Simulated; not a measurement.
**Ge2Sb2Te5: response to strain**

Take Ge$_{2}$Sb$_{2}$Te$_{5}$ (space group P-3m1, No. 164) as the base.

```xyz
9
Lattice="4.2933 0.0000 0.0000 -2.1466 3.7181 0.0000 0.0000 0.0000 17.6342" Properties=species:S:1:pos:R:3 pbc="T T T"
Te     0.0000     0.0000     0.0000
Ge     2.1466     1.2394     1.7323
Ge     0.0000     2.4787    15.9019
Te     0.0000     2.4787     3.4226
Te     2.1466     1.2394    14.2116
Sb     0.0000     0.0000     5.4567
Sb     0.0000     0.0000    12.1775
Te     2.1466     1.2394     7.1667
Te     0.0000     2.4787    10.4675
```

Cartesian axes are those of the cell as printed.

Strains are applied to the cell and any free atomic positions relax; under biaxial strain the out-of-plane vector relaxes too.

Level of theory: plane-wave PAW DFT at the PBE level (unnamed code 420 eV), spin-orbit coupling left out.

Notes on the quantities. pressure: mean of the normal stresses, compression positive.

```tsv
case	gap character	smallest direct gap	band gap	pressure	volume per atom
base	indirect, Γ → K–Γ (88 % along)	0.58 eV	0.53 eV	0.00 GPa	31.28 Å³
biaxial strain −2.97 %, plane normal [001], relaxed out of plane	indirect, Γ → M	0.61 eV	0.34 eV	1.64 GPa	30.49 Å³
biaxial strain +0.66 %, plane normal [001], relaxed out of plane	–	0.54 eV	0.51 eV	-0.33 GPa	31.44 Å³
biaxial strain +2.62 %, plane normal [001], relaxed out of plane	direct at Γ	–	0.40 eV	-1.21 GPa	31.91 Å³
isotropic strain +1.88 %	indirect, Γ–M (29 % along) → Γ	0.73 eV	0.61 eV	-1.08 GPa	33.07 Å³
uniaxial strain ε_yy = +1.02 %	indirect, Γ → Γ–C (12 % along)	0.57 eV	0.53 eV	-0.31 GPa	31.60 Å³
tensor shear ε_xz = +3.61 %	indirect, Γ–T (29 % along) → Γ	0.55 eV	0.54 eV	0.41 GPa	31.24 Å³
```

Spin-orbit coupling, missing from the scalar runs, can matter with Sb and Te. No dispersion correction was used either, so PBE binds the Te-terminated layers too weakly, which affects the spacing between them and the response along the stacking axis. Stability against distortions was not tested. Under tensor shear ε_xz = +3.61 % atoms moved by over 0.3 Å (layers or molecules slid or turned), so the response is not a plain elastic one. Labels are those of the standard path for the cell's own space group.
